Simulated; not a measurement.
The slab is alpha-Al2O3(0001), fully hydroxylated, (sqrt3 x sqrt3)R30 cell, 3 oxygen layers, lowest OH layer fixed; cell 8.3 x 8.3 Å at 120°; about 4 Å thick over the host's atoms, 18 atoms held. Level of theory: PBE-D3(BJ) (plane waves to 420 eV, PAW). k mesh 1 x 1 x 1. The slab states are spin-polarised. No Hubbard U. A thicker slab, a larger cell or a denser mesh can move such energies by a tenth of an eV or more. All energies are electronic energies at 0 K, without vibrations. Each state was relaxed from one prepared geometry.

One H2O a cell is brought to the surface left by an earlier step (MoCl5 exchanges a ligand with a surface O-H group and HCl forms), after HCl has left. Relaxed result near the molecule:

```
atom     x (Å)  y (Å)   z (Å)
------  ------  -----  ------
O(0)    -6.439  5.458   6.137
O(1)    -1.811  2.890   6.127
O(3)    -4.117  4.330   6.901
O(6)    -1.688  5.415   6.074
O(8)    -6.482  2.818   6.156
H(48)   -6.438  5.461   7.113
H(50)   -3.158  6.993   6.280
H(52)   -5.987  0.188   7.052
H(54)   -1.726  5.183   7.018
H(55)   -4.603  2.086   6.226
H(56)   -6.543  2.883   7.128
Mo(a0)  -4.073  4.243   8.632
Cl(a2)  -5.706  2.538   9.068
Cl(a3)  -2.497  5.899   9.095
Cl(a4)  -5.767  5.809   9.158
Cl(a5)  -2.497  2.624   9.211
O(b0)   -4.164  4.219  11.067
H(b1)   -3.705  3.389  11.295
H(b2)   -5.103  4.071  11.282
```

**Question.** What is the adsorption energy against the free H2O and the slab before, and how much of it is dispersion?

**Answer.** -0.56 eV (negative: bound); the D3 term gives -0.14 eV of it. Bonds to the surface: Mo(a0)-O(b0) 2.44 Å.

Here MoCl5 is the monomer.
